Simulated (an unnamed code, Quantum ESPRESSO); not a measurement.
One structure in several programs: Mo₃Si (P1, 8 atoms in the cell)

Self-consistent single point, at a second geometry (atoms moved at random). First geometry:

```xyz
8
Lattice="4.9389 0.0000 0.0000 0.0000 4.9389 0.0000 0.0000 0.0000 4.9389" Properties=species:S:1:pos:R:3 pbc="T T T"
Si     2.4695     2.4695     2.4695
Si     0.0000     0.0000     0.0000
Mo     1.2347     0.0000     2.4695
Mo     2.4695     1.2347     0.0000
Mo     2.4695     3.7042     0.0000
Mo     3.7042     0.0000     2.4695
Mo     0.0000     2.4695     3.7042
Mo     0.0000     2.4695     1.2347
```

Second geometry:
```xyz
8
Lattice="4.9389 0.0000 0.0000 0.0000 4.9389 0.0000 0.0000 0.0000 4.9389" Properties=species:S:1:pos:R:3 pbc="T T T"
Si     2.5188     2.4178     2.5250
Si    -0.0115     0.0560     0.0288
Mo     1.2405     0.0410     2.4384
Mo     2.4750     1.2555    -0.0039
Mo     2.4582     3.6386    -0.0151
Mo     3.6860    -0.0345     2.4698
Mo     0.0127     2.5016     3.7185
Mo    -0.0325     2.4714     1.1858
```

Shared settings, as the unnamed code writes them: kpoints.mp_grid.grid = 5 5 5; scf.occupations.method = gaussian; scf.occupations.width = 0.0147 Ry. Potentials and cutoffs stand in the table.

```json
[
 {"code": "Quantum ESPRESSO", "model": "PBE, GBRV 1.5 ultrasoft (PBE) pseudopotentials", "ΔF from the first geometry (meV/atom)": "23.2", "pressure (GPa)": "-4.68", "largest force (eV/Å)": "1.432", "cutoff": "40 Ry"},
 {"code": "unnamed code", "model": "PBE, default PAW files", "ΔF from the first geometry (meV/atom)": "23.2", "pressure (GPa)": "-4.27", "largest force (eV/Å)": "1.430", "cutoff": "30.9 Ry"}
]
```

Size of the force on each atom (eV/Å): Sizes of forces hide their directions.

| code | Si1 | Si2 | Mo3 | Mo4 | Mo5 | Mo6 | Mo7 | Mo8 |
|---|---|---|---|---|---|---|---|---|
| Quantum ESPRESSO | 0.820 | 0.577 | 0.786 | 1.106 | 1.432 | 0.493 | 0.856 | 1.138 |
| unnamed code | 0.822 | 0.578 | 0.786 | 1.104 | 1.430 | 0.493 | 0.855 | 1.138 |

On the unnamed code's run: spin polarisation is off.

The spread over the programs that give each value: ΔF from the first geometry within 0.0 meV/atom; pressure within 0.41 GPa; largest force within 0.002 eV/Å.

The unnamed code's pressure is given at a fixed set of plane waves, as the other plane-wave codes print theirs; with its correction for the finite basis it is -4.23 GPa.

The starting cell has typed, rounded lattice constants, without a prior relaxation at this level. Its lattice was rescaled by a random factor within 2.5 % of one. For this run, on top of that: atoms moved at random.

Keys are those of the unnamed code.
